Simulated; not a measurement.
Starting structure for Y on a Hf site (middle of the slab) in a 2x1 cell of the 1x1 (100) surface of monoclinic HfO2 (cut with top plane 2 O).

Host crystal: monoclinic HfO2, with a band gap (PBE, scalar-relativistic without spin-orbit coupling).

```
CELL_PARAMETERS angstrom
     10.42402     0.00000     0.00000
      0.00000     5.35246     0.00000
      0.00000     0.00000    28.50000
ATOMIC_POSITIONS crystal
  O  0.09314 0.86339 0.33630
  O  0.59314 0.86339 0.33630
  O  0.15686 0.36339 0.33630
  O  0.65686 0.36339 0.33630
  Hf 0.03646 0.16028 0.37287
  Hf 0.53646 0.16028 0.37287
  Hf 0.21354 0.66028 0.37287
  Hf 0.71354 0.66028 0.37287
  O  0.36947 0.90072 0.39944
  O  0.86947 0.90072 0.39944
  O  0.38053 0.40072 0.39944
  O  0.88053 0.40072 0.39944
  O  0.12160 0.43921 0.42373
  O  0.62160 0.43921 0.42373
  O  0.12840 0.93921 0.42373
  O  0.62840 0.93921 0.42373
  Y  0.27678 0.17504 0.45058
  Hf 0.77678 0.17504 0.45058
  Hf 0.47322 0.67504 0.45058
  Hf 0.97322 0.67504 0.45058
  O  0.33351 0.50181 0.48738
  O  0.83351 0.50181 0.48738
  O  0.41649 0.00181 0.48738
  O  0.91649 0.00181 0.48738
  O  0.08351 0.67450 0.51262
  O  0.58351 0.67450 0.51262
  O  0.16649 0.17450 0.51262
  O  0.66649 0.17450 0.51262
  Hf 0.02678 0.00128 0.54942
  Hf 0.52678 0.00128 0.54942
  Hf 0.22322 0.50128 0.54942
  Hf 0.72322 0.50128 0.54942
  O  0.37160 0.73711 0.57627
  O  0.87160 0.73711 0.57627
  O  0.37840 0.23711 0.57627
  O  0.87840 0.23711 0.57627
  O  0.11947 0.27559 0.60056
  O  0.61947 0.27559 0.60056
  O  0.13053 0.77559 0.60056
  O  0.63053 0.77559 0.60056
  Hf 0.28646 0.01603 0.62713
  Hf 0.78646 0.01603 0.62713
  Hf 0.46354 0.51603 0.62713
  Hf 0.96354 0.51603 0.62713
  O  0.34314 0.31293 0.66370
  O  0.84314 0.31293 0.66370
  O  0.40686 0.81293 0.66370
  O  0.90686 0.81293 0.66370
```

These are PBE (plane waves to 420 eV, PAW) values and carry that method's errors.

Slab: 48 atoms, 9.3 Å thick at the start (thin: gaps and levels are the slab's own); k 2x4x1, smearing 0.01 eV, dipole-corrected; 4 atoms held, the rest relaxed; no symmetry held; spin-polarised, no spin-orbit, no U. Held atoms (counted from 1): 1, 2, 3, 4.

Which atoms move most when this structure relaxes, how far, and what energy is gained?

the energy falls by 1.29 eV. The run ends with a moment of 0.5 μB a cell, mostly on the four held O atoms. Its size isn't converged: the hole that Y brings falls in different spin channels at different points of the coarse k-mesh. Moves over a fifth of the largest (Å, atoms counted from 1):

```csv
atom,Δx,Δy,Δz
O45,0.45,-0.23,0.16
O37,0.19,0.15,0.43
O47,-0.30,-0.21,0.15
O27,0.00,0.05,0.30
O40,-0.01,0.01,0.21
O23,0.18,0.04,0.08
O21,-0.01,0.16,0.11
O33,0.05,0.13,0.10
O35,0.05,0.13,0.08
O36,0.11,-0.02,0.12
O28,0.12,-0.05,0.07
Hf44,0.05,-0.02,0.14
O26,0.05,-0.03,0.13
Hf31,0.03,0.08,0.09
Hf42,0.05,-0.02,0.10
O48,0.05,0.00,0.11
O34,0.00,-0.03,0.11
Hf43,0.10,0.03,0.03
O46,0.02,-0.01,0.11
```

Path of the relaxation:

```json
[
 {"step": "1", "E − E_final (eV)": "1.289", "largest force component (eV/Å)": "2.483"},
 {"step": "3", "E − E_final (eV)": "0.183", "largest force component (eV/Å)": "0.302"},
 {"step": "5", "E − E_final (eV)": "0.066", "largest force component (eV/Å)": "0.174"},
 {"step": "7", "E − E_final (eV)": "0.026", "largest force component (eV/Å)": "0.078"},
 {"step": "8", "E − E_final (eV)": "0.021", "largest force component (eV/Å)": "0.096"},
 {"step": "12", "E − E_final (eV)": "0.005", "largest force component (eV/Å)": "0.085"},
 {"step": "15", "E − E_final (eV)": "0.001", "largest force component (eV/Å)": "0.079"},
 {"step": "17", "E − E_final (eV)": "0.000", "largest force component (eV/Å)": "0.017"}
]
```
